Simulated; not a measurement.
# PbO2: response to strain

Take PbO₂ in the rutile structure (space group P4_2/mnm, No. 136; a = 5.0816 Å, c = 3.4436 Å) as the base.

Strains are applied to the cell and any free atomic positions relax.

Level of theory: DFT with PBE, PAW potentials and a 420 eV plane-wave cutoff, spin-orbit coupling left out.

Notes on the quantities. energy relative to the base: free energy F.

| isotropic strain (%) | energy relative to the base (meV/atom) |
|---|---|
| 0 | 0.0 |
| 0.6 | 1.7 |
| 1.2 | 6.7 |
| 1.8 | ? |
| 2.4 | 25.6 |
| 3 | 39.0 |

**Question.** Fit ΔE = Aε² + Bε³ (ε in %) to the rows shown and predict the withheld row.

**Answer.** Least squares on the printed values gives A = 4.88 and B = -0.18 meV/atom (largest residual 0.0 meV/atom); this predicts 14.7 meV/atom, and the run gives 14.8 meV/atom, in agreement.

No phonon test of stability was made. The final runs are not spin-polarised.
